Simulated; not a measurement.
## Pulling apart rutile-type MgF2 on a (100) plane

A periodic column of 18 atoms of rutile-type MgF2 on a (100) plane, 14.1 Å high with a cross-section of 14.53 Å², is opened rigidly by δ between two planes (F and F) that lie 0.50 Å apart in the crystal; no atom relaxes. E is the energy per area over the closed crystal. It reaches 1.73 J/m² at δ = 3.5 Å and 1.755 J/m² at 7 Å, which is taken as W, the work of separation into unrelaxed faces. Rose's binding relation, made for metals, has E = W·[1 - (1 + t)·exp(-t)] with t = δ/λ, so each row gives a t, and t should be a line through zero in δ. At large t a small error in W moves t much: 1 % in W is about 0.05 at t = 3. Computed with PBE (plane waves to 420 eV, PAW). All rows share a 9×6×2 k mesh and Fermi-Dirac smearing of 0.05 eV (energies taken to zero smearing), without spin polarisation or spin-orbit coupling.

```
δ (Å)     t  E (J/m²)
-----  ----  --------
0.30   0.60     0.214
0.45   0.91     0.403
0.60   1.21     0.600
0.80   1.62     0.845
1.00   2.02     1.054
1.70      ?         ?
```

The 5 complete rows are fitted with a straight line, t against δ. With u = δ - 0.63, the rows have u = -0.33000, -0.18000, -0.03000, 0.17000, 0.37000. Means: u 0, t 1.272. About the means, the sum of products is 0.62470 and the sum of squares of u is 0.30800; the slope is their ratio. Least squares gives t = 1.272 + 2.028·u. Residuals (row less fit): -0.003, 0.003, -0.001, 0.003, -0.002; standard error 0.003 (degrees of freedom: 3). The slope gives λ = 0.49 Å, and the line's value at δ = 0 is -0.01, where the relation has zero. The relation's largest opening stress is W/(e·λ) = 1.755/(2.718 × 0.49) × 10 = 13 GPa; the steepest step between computed openings has 13 GPa.

Q: Estimate the missing t (δ = 1.70); what did the run itself give?

A: u = 1.07000, so t = 1.272 + 2.028 × 1.07000 = 3.442. The calculation gives 3.37, 0.072 below the prediction (2.6 % of the range of t in the table). The row lies outside the fitted rows, so this is an extrapolation.

 Openings of 0.15, 1.3, 2.2 and 2.8 Å were run too and aren't shown. Only series are tabulated where E rises all the way to W of 0.6 J/m² or more and the shown t lie near a line through zero, so the table doesn't show how often the relation holds.

In energy, the predicted t means E = 1.755 × [1 - (1 + 3.44)·exp(-3.44)] = 1.51 J/m², against 1.49 J/m² from the run.

Each row is one calculation, so residuals can be the form's limits or numerical noise.
